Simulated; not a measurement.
AlN under load (space group P6_3mc), PBEsol with spin-orbit coupling, rigid bands. Condition of this run: biaxial stress xx = yy = 2 GPa (compression positive) (the target of the relaxation). Band gap 4.19 eV, N_c = 4.39e18 cm⁻³ and N_v = 6.77e19 cm⁻³ at 300 K, conductivity masses along x (a = (3.10, 0.00, 0.00) Å; b = (-1.55, 2.68, 0.00) Å; c = (0.00, 0.00, 5.00) Å) of 0.314 mₑ (electrons) and 3.85 mₑ (holes). Take k_BT = 0.02585 eV.

### Question
A film of it is 2 nm thick, with its normal along the direction named. Estimate the confinement energies in an infinite well.

### Answer
ħ²π²/(2m t²) = 0.376 eV·nm²/(m/mₑ × t²) gives 299 meV for electrons and 24.4 meV for holes, so the gap would widen to about 4.51 eV. Finite barriers and nonparabolic bands lower this, and with several valleys or bands the heaviest mass along the normal sets the lowest level, not this average.

### Question
Find the intrinsic carrier density and the intrinsic Fermi level.

### Answer
n_i = √(N_c N_v) exp(−E_g/2k_BT) = 1.72e19 × exp(−81.04) = 1.1e-16 cm⁻³. The level lies (k_BT/2) ln(N_v/N_c) = 35 meV from mid-gap (positive towards the conduction band). Each 0.1 eV added to the gap lowers n_i by a factor of 6.9.

### Question
What thermal injection velocity √(2k_BT/πm) limits a ballistic channel along the direction named?

### Answer
9.60e6 cm/s for electrons and 2.74e6 cm/s for holes, a ratio of √(m_h/m_e) = 3.50, for dilute carriers.

Rigid bands with the computed gap; masses take one relaxation time for all states.
